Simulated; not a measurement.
```yaml
crystal:
  lattice:
    - [3.32992, 0.00000, 0.00000]
    - [0.00000, 3.32992, 0.00000]
    - [0.00000, 0.00000, 28.55689]
  atoms:
    - { symbol: Zr, position: [0.00000, 0.00000, 0.00453] }
    - { symbol: C, position: [0.50000, 0.50000, 0.00295] }
    - { symbol: Zr, position: [0.50000, 0.50000, 0.08549] }
    - { symbol: C, position: [0.00000, 0.00000, 0.08435] }
    - { symbol: Zr, position: [0.00000, 0.00000, 0.16752] }
    - { symbol: C, position: [0.50000, 0.50000, 0.16721] }
    - { symbol: Zr, position: [0.50000, 0.50000, 0.24990] }
    - { symbol: C, position: [0.00000, 0.00000, 0.25021] }
    - { symbol: Zr, position: [0.00000, 0.00000, 0.33193] }
    - { symbol: C, position: [0.50000, 0.50000, 0.33307] }
    - { symbol: Zr, position: [0.50000, 0.50000, 0.41289] }
    - { symbol: C, position: [0.00000, 0.00000, 0.41447] }
    - { symbol: Na, position: [0.00000, 0.00000, 0.50323] }
    - { symbol: F, position: [0.50000, 0.50000, 0.50184] }
    - { symbol: Na, position: [0.50000, 0.50000, 0.58512] }
    - { symbol: F, position: [0.00000, 0.00000, 0.58538] }
    - { symbol: Na, position: [0.00000, 0.00000, 0.66759] }
    - { symbol: F, position: [0.50000, 0.50000, 0.66753] }
    - { symbol: Na, position: [0.50000, 0.50000, 0.74983] }
    - { symbol: F, position: [0.00000, 0.00000, 0.74989] }
    - { symbol: Na, position: [0.00000, 0.00000, 0.83230] }
    - { symbol: F, position: [0.50000, 0.50000, 0.83204] }
    - { symbol: Na, position: [0.50000, 0.50000, 0.91419] }
    - { symbol: F, position: [0.00000, 0.00000, 0.91558] }
```

Calculation: PBE (plane waves to 420 eV, PAW). Scalar-relativistic, without spin–orbit coupling. Its k-point mesh 11×11×2, Fermi–Dirac width 0.05 eV.

This cell holds two materials in layers. Name them, and give its band alignment.

A (001) superlattice of 6 layers of ZrC and 6 of NaF (both in the rock salt type), in-plane lattice that of ZrC; the cell holds Zr6C6Na6F6. ZrC is a metal, and barriers are from its Fermi level to the edges of the other layer.
| Property | Value |
|---|---|
| hole barrier (PBE) | 4.75 eV |
| electron barrier (PBE) | 1.32 eV |
